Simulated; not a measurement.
H2 on the (10-10) surface of alpha quartz (every outer O closed by H; a constructed slab, bottom: O), one in a cell of 28 Å², started at the site 'top H'

Host crystal: alpha quartz, with a band gap (PBE, scalar-relativistic without spin-orbit coupling).

Level of theory: PBE with D3(BJ) dispersion (plane waves to 420 eV, PAW).

Set-up: 29 atoms, 12.2 Å thick at the start with caps and adatoms under the adsorbate (thin: gaps and levels are the slab's own); mesh 4x4x1; 0.01 eV smearing; dipole correction on; 13 atoms held, the rest relaxed; no symmetry held; no spin, no spin-orbit, no U. At the end no host atom lies within bonding distance. In D3-corrected PBE it is, or lies within 0.03 eV of, the lowest of the starts that converged.

| Property | Result |
|---|---|
| adsorption energy against H2(g) | -0.12 eV |
| gap of the slab on its k-mesh | 5.54 eV |
| highest filled level below the top vacuum level | 7.12 eV |
| change of the step from the bottom to the top vacuum level, against the clean slab | 0.041 eV |
| energy released by relaxation | 0.12 eV |
| height of the binding atom over the mean of the host atoms within 0.3 Å of the top one | 1.266 Å |
| nearest host atoms of the binding atom | H at 2.02 Å, O at 2.99 Å, O at 3.29 Å |
| largest move of a host atom | 0.26 Å |
| caution | the clean host was not checked against rearrangement in a larger or rattled cell |
| note | in the relaxation the adsorbate left its starting site by 1.8 Å |
| cost | very roughly 17 core-minutes |

A negative adsorption energy means that the adsorbate is more stable on the surface than in its reference.
